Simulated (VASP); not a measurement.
MgSe: energy against strain

MgSe (rock salt, Fm-3m, 20.838 Å³/atom and stress up to 0.03 GPa in the relaxed cell, cube axes along x, y and z) under a strain ε along a cube axis (axis z), the other axes held. PBE in VASP (plane waves, PAW), 480 eV, 10×10×10 Γ-centred mesh, Gaussian smearing 0.05 eV; ions are relaxed, or left where forces stay under 0.02 eV/Å, within the symmetry of each cell.

Here s stands for strain and y for E less E0.

| strain (%) | E less E0 (meV/atom) |
|---|---|
| -3.00 | ? |
| -1.50 | 1.85 |
| -1.00 | 0.82 |
| -0.50 | 0.21 |
| 0.00 | 0.00 |
| 0.50 | 0.16 |
| 1.00 | 0.68 |
| 1.50 | 1.53 |

The 7 complete rows are fitted with a parabola, y against s. Least squares gives y = -0.002 - 0.0921·s + 0.7519·s². Residuals (row less fit): 0.022, -0.022, -0.022, 0.002, 0.020, 0.022, -0.022; standard error 0.027 (degrees of freedom: 4). Twice the quadratic coefficient over the volume, 2 × 0.7519 meV × 10⁴ × 0.1602 / 20.838 Å³, is the elastic constant C11 = 116 ± 2 GPa (± standard error of the fit, which holds the terms cut off).

**Question.** What does the fit predict for y at s = -3.00, and how far is the calculated value from it?

**Answer.** y = -0.002 - 0.0921 × (-3.0) + 0.7519 × (-3.0)² = 7.041 meV/atom. The calculation gives 7.74 meV/atom, 0.699 meV/atom above the prediction (9.0 % of the range of y in the table). The row lies outside the fitted rows, so this is an extrapolation. From the scatter of the fitted rows alone, a prediction at this place has a standard error of 0.102 meV/atom, so the miss is 6.9 times that.

A polynomial of degree 3 through the 12 other runs of the series gives 7.71 there, so most of the miss is curvature that the fit leaves out. Rows are the converged runs of the series near zero and its far end, less any whose ions stayed unrelaxed beside relaxed ones; series whose fitted rows scatter by over a few per cent of the range, as at a crossing or softening among them, aren't shown in this form. Most that stay on the fit to the last digits aren't either.
